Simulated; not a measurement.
The parent structure is Sr in the fcc (Cu type) structure (space group Fm-3m, No. 225; a = 5.923 Å).

Levels (PAW): PBEsol (420 eV, no spin-orbit coupling); r2SCAN (500 eV, without spin-orbit coupling).

The geometry is relaxed with PBEsol.

| Quantity | Value |
|---|---|
| PBEsol pressure | 0.0 GPa |

With r2SCAN at the same geometry, the pressure goes from zero to 1.2 GPa.

Single points use the geometry relaxed with PBEsol. Their cutoffs differ, which shifts pressures a little. Whether these cells are dynamically stable was not tested.
